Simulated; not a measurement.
Start of a relaxation of Si (diamond start, 32-atom cell) (held in this type by symmetry, stable or not):

```xyz
32
Lattice="5.4437 5.4437 5.4437 5.4437 -5.4437 5.4437 5.4437 5.4437 -5.4437" Properties=species:S:1:pos:R:3 pbc="T T T"
Si     9.5265     6.8046     1.3609
Si     9.5265     4.0828     4.0828
Si     6.8046     1.3609    -1.3609
Si     9.5265     1.3609     6.8046
Si     6.8046    -1.3609     1.3609
Si     9.5265     1.3609     1.3609
Si     4.0828     4.0828     4.0828
Si     1.3609     1.3609    -1.3609
Si     4.0828     4.0828    -1.3609
Si     6.8046     6.8046    -1.3609
Si     1.3609    -1.3609     1.3609
Si     4.0828     1.3609     1.3609
Si     6.8046     4.0828     1.3609
Si     4.0828    -1.3609     4.0828
Si     6.8046     1.3609     4.0828
Si     6.8046    -1.3609     6.8046
Si     8.1655     5.4437     0.0000
Si     8.1655     2.7218     2.7218
Si    10.8874     5.4437     2.7218
Si     8.1655     0.0000     5.4437
Si    10.8874     2.7218     5.4437
Si     8.1655     0.0000     0.0000
Si     2.7218     2.7218     2.7218
Si     5.4437     5.4437     2.7218
Si     2.7218     2.7218    -2.7218
Si     5.4437     5.4437    -2.7218
Si     5.4437     2.7218     5.4437
Si     2.7218     0.0000     0.0000
Si     5.4437     2.7218     0.0000
Si     2.7218    -2.7218     2.7218
Si     5.4437     0.0000     2.7218
Si     5.4437    -2.7218     5.4437
```

Computed with PBE (plane waves to 420 eV, PAW). Scalar-relativistic, without spin–orbit coupling. Its k-point mesh 3×3×3, Fermi–Dirac width 0.01 eV.

Held fixed: nothing of the cell; free forces relaxed under 0.03 eV/Å.

Question: What does it relax into, and how much energy is released?

Answer: The energy falls by 0.039 eV, and the end has space group Fd-3m, which the start had and the run cannot lower.

```xyz
32
Lattice="5.4700 5.4700 5.4700 5.4700 -5.4700 5.4700 5.4700 5.4700 -5.4700" Properties=species:S:1:pos:R:3 pbc="T T T"
Si     9.5725     6.8375     1.3675
Si     9.5725     4.1025     4.1025
Si     6.8375     1.3675    -1.3675
Si     9.5725     1.3675     6.8375
Si     6.8375    -1.3675     1.3675
Si     9.5725     1.3675     1.3675
Si     4.1025     4.1025     4.1025
Si     1.3675     1.3675    -1.3675
Si     4.1025     4.1025    -1.3675
Si     6.8375     6.8375    -1.3675
Si     1.3675    -1.3675     1.3675
Si     4.1025     1.3675     1.3675
Si     6.8375     4.1025     1.3675
Si     4.1025    -1.3675     4.1025
Si     6.8375     1.3675     4.1025
Si     6.8375    -1.3675     6.8375
Si     8.2050     5.4700     0.0000
Si     8.2050     2.7350     2.7350
Si    10.9400     5.4700     2.7350
Si     8.2050     0.0000     5.4700
Si    10.9400     2.7350     5.4700
Si     8.2050     0.0000     0.0000
Si     2.7350     2.7350     2.7350
Si     5.4700     5.4700     2.7350
Si     2.7350     2.7350    -2.7350
Si     5.4700     5.4700    -2.7350
Si     5.4700     2.7350     5.4700
Si     2.7350     0.0000     0.0000
Si     5.4700     2.7350     0.0000
Si     2.7350    -2.7350     2.7350
Si     5.4700     0.0000     2.7350
Si     5.4700    -2.7350     5.4700
```
